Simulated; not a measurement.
## Si_Ga in an ordered model of crystalline InGaZnO4 (ordered Ga and Zn layers)

Method: PBE, PAW (plane waves to 420 eV). Cell: 189 sites, 3×3×1 repeats of a cell of 21 atoms; final energies on a 2×2×1 Γ-centred mesh. Site at the start: the Ga site. Energies of charged states are corrected for periodic images (point charge plus alignment at distant sites). Dielectric constants: PBE linear response of the host. Host gap at this level: 1.11 eV. A cell of this size leaves errors of a few tenths of an eV. The semilocal functional narrows the gap, so deep levels can fall outside it. Spin–orbit coupling is left out; it matters little here, since the band edges are mainly O 2p and metal s states. Each state is the lowest found from its start.

Charges with a result: +1, 0. Others weren't obtained, and one of them could lie lower, also by skipping a charge.

| charge | moment (μB) | point group | largest move off a lattice site (Å) | image correction with alignment (eV) |
|---|---|---|---|---|
| +1 | not spin-polarised | C3v | 0.21 | 0.07 |
| 0* | quenched | C3v | 0.21 | – |

* At this level the carrier isn't localised at the defect: at charge 0 electrons occupy the conduction band. Such a state is shallow or no state of the defect, and this cell gives it no level.

Point groups are those of the whole cell at tolerances of 0.03 and 0.1 Å ("near" where only the looser one holds); none is given for unsettled states.

Starting moments that weren't kept: charge 0 began with 1 μB and ended with 0.0.

No usable result was obtained for charge −1.

Flagged in the runs: a doubtful potential alignment, a host whose relaxation on this sampling wasn't shown to rest.

All states together cost around 2.9 core-hours (rough).
